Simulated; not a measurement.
**A series of runs on NbMoO4 (Cmmm, 6 atoms in the cell)**

```
CELL_PARAMETERS angstrom
      3.34647    -3.38971     0.00000
      3.34647     3.38971     0.00000
      0.00000     0.00000     3.14577
ATOMIC_POSITIONS crystal
  Nb 0.50000 0.50000 0.50000
  Mo 0.00000 0.00000 0.00000
  O  0.19841 0.19841 0.50000
  O  0.80159 0.80159 0.50000
  O  0.69764 0.30236 0.00000
  O  0.30236 0.69764 0.00000
```
Moments meant for the start (each program seeds them in its own way; μB, in the order of the atoms Nb Mo O O O O): 1.0 2.0 0.0 0.0 0.0 0.0.

Base run A: r2SCAN+U, default PAW files made with PBE, self-consistent single point.

Its settings: basis.ecutwfc = 500 eV; kpoints.mp_grid.grid = 5 5 7; hamiltonian.xc = r2scan; hamiltonian.pseudopotentials = {kind: paw} (the program's default PAW files); hamiltonian.hubbard.sites = [{species: Mo, l: d, u_eff: 4.38}] eV; magnetization.spin_polarized = true; scf.occupations.method = methfessel_paxton; scf.occupations.width = 0.2 eV.

The starting cell comes from a database of computed structures (which also holds hypothetical and non-ambient phases and stackings), without a prior relaxation at this level. Nb and Mo were started with parallel moments; no other magnetic order is shown here. With U or open f shells several self-consistent states can exist. In the base run, forces exceed 1 eV/Å. The program's pressure includes its estimate of the finite-basis (Pulay) stress.

Absolute energies have different zeros for different potentials, functionals, Hubbard and dispersion terms and are not compared across them.

These are the values that this program gave, and no reference: magnets with a U can end in a higher state.

Runs:
- B: basis.ecutwfc: 500 eV → 420 eV; hamiltonian.xc: r2scan → lda [LDA (PW92)+U]
- C: basis.ecutwfc: 500 eV → 420 eV; hamiltonian.xc: r2scan → pbesol [PBEsol+U]
- D: basis.ecutwfc: 500 eV → 420 eV; hamiltonian.xc: r2scan → blyp [BLYP+U]

```tsv
run	pressure (GPa)	largest force (eV/Å)	size of the net moment (μB/atom)	Hubbard energy (eV/atom)
A	0.12	2.526	0.50	0.428
B	?	1.665	0.49	0.487
C	?	1.788	0.49	0.474
D	10.06	1.829	0.49	0.465
```

Problem. Complete the blanks.

Solution. 
- B, pressure (GPa): -9.22
- C, pressure (GPa): -3.60

Left out of this page: 2 runs of the series held back from this collection.

Keys are those of the program.
